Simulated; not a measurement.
A 119-atom cell of Ga vacancy in beta Ga2O3, charge 0, off equilibrium (a step of a relaxation). Calculation: PBE, PAW (plane waves to 420 eV). 2×2×2 shifted k-points, spin-polarised from a moment of 3 μB. The relaxation began from the geometry relaxed at the charge before, with small random moves.

```
119
Lattice="12.455 0.000 0.002 0.000 9.250 0.000 -2.785 0.000 11.420" Properties=species:S:1:pos:R:3 pbc="T T T"
Ga     1.613     1.512     1.862
Ga     3.241     0.005     3.930
Ga     4.852     1.544     1.176
Ga     6.226     1.542     4.527
Ga     7.737    -0.002     1.780
Ga     9.515     1.541     3.868
Ga    11.025     0.012     1.204
O     -0.965     1.453     4.174
O      1.891    -0.005     0.615
O      1.440    -0.001     3.149
O      3.511     1.552     2.502
O      2.974     1.548     5.105
O      5.833    -0.003     1.455
O      5.226     0.001     4.224
O      8.104     1.544     0.613
O      7.594     1.547     3.216
O      9.639    -0.007     2.471
O      9.181     0.005     5.074
O     12.001     1.558     1.608
Ga    -1.398    -0.006    10.264
Ga     0.126     1.551     7.551
Ga     1.900    -0.003     9.642
Ga     3.454     1.548     6.882
Ga     4.843     1.548    10.239
Ga     6.358    -0.003     7.502
Ga     8.138     1.541     9.607
Ga     9.605    -0.018     6.872
O     -2.375     1.541     9.928
O      0.367     0.007     6.338
O     -0.019     0.004     8.970
O      2.056     1.517     8.175
O      1.563     1.546    10.803
O      4.442     0.002     7.182
O      3.847     0.004     9.939
O      6.712     1.541     6.327
O      6.222     1.542     8.937
O      8.282    -0.006     8.188
O      7.841     0.004    10.807
O     10.637     1.515     7.161
Ga     0.007     3.031     4.499
Ga     1.543     4.617     1.794
Ga     3.314     3.088     3.923
Ga     4.823     4.627     1.164
Ga     6.248     4.630     4.529
Ga     7.743     3.092     1.777
Ga     9.578     4.626     3.882
Ga    11.023     3.101     1.153
O     -0.938     4.630     4.203
O      1.864     3.049     0.641
O      1.396     3.073     3.220
O      3.463     4.628     2.479
O      2.945     4.629     5.086
O      5.831     3.094     1.448
O      5.243     3.093     4.249
O      8.106     4.627     0.605
O      7.618     4.628     3.224
O      9.672     3.083     2.469
O      9.265     3.076     5.065
O     12.039     4.631     1.432
Ga    -1.370     3.072    10.272
Ga     0.120     4.628     7.487
Ga     1.902     3.091     9.642
Ga     3.426     4.631     6.878
Ga     4.837     4.630    10.227
Ga     6.373     3.085     7.502
Ga     8.152     4.628     9.620
Ga     9.648     3.074     6.883
O     -2.361     4.619     9.964
O      0.431     3.056     6.316
O     -0.018     3.060     8.927
O      2.039     4.627     8.178
O      1.530     4.627    10.794
O      4.435     3.095     7.192
O      3.837     3.087     9.941
O      6.735     4.626     6.326
O      6.232     4.628     8.931
O      8.295     3.077     8.191
O      7.808     3.076    10.781
O     10.647     4.612     7.200
Ga     0.024     6.222     4.487
Ga     1.590     7.714     1.857
Ga     3.315     6.164     3.909
Ga     4.844     7.702     1.172
Ga     6.223     7.713     4.527
Ga     7.752     6.160     1.779
Ga     9.520     7.713     3.866
Ga    11.023     6.161     1.147
O     -0.960     7.809     4.180
O      1.853     6.184     0.651
O      1.405     6.181     3.216
O      3.506     7.697     2.487
O      2.975     7.705     5.091
O      5.832     6.158     1.445
O      5.245     6.163     4.243
O      8.100     7.707     0.610
O      7.599     7.703     3.221
O      9.671     6.171     2.468
O      9.258     6.178     5.067
O     12.000     7.707     1.619
Ga    -1.369     6.167    10.274
Ga     0.108     7.704     7.532
Ga     1.902     6.159     9.633
Ga     3.442     7.713     6.884
Ga     4.840     7.712    10.235
Ga     6.383     6.165     7.500
Ga     8.132     7.716     9.610
Ga     9.655     6.146     6.884
O     -2.379     7.698     9.946
O      0.438     6.191     6.320
O     -0.023     6.190     8.928
O      2.047     7.740     8.169
O      1.569     7.702    10.795
O      4.436     6.168     7.198
O      3.837     6.171     9.930
O      6.725     7.710     6.321
O      6.223     7.710     8.931
O      8.302     6.168     8.190
O      7.804     6.177    10.780
O     10.641     7.716     7.150
```

Q: Which atoms (counted from 1) feel the largest forces, and how much energy is released by the end of this relaxation?

A: 
```csv
atom,Fx,Fy,Fz,size (eV/Å)
Ga81,-0.53,0.68,0.16,0.87
Ga1,-0.74,-0.38,0.09,0.84
Ga27,0.57,0.20,-0.46,0.76
O88,-0.26,-0.58,-0.18,0.66
Ga80,-0.18,0.41,0.49,0.66
O10,0.51,-0.03,-0.42,0.66
```
Relaxation lowers the energy by 0.33 eV.
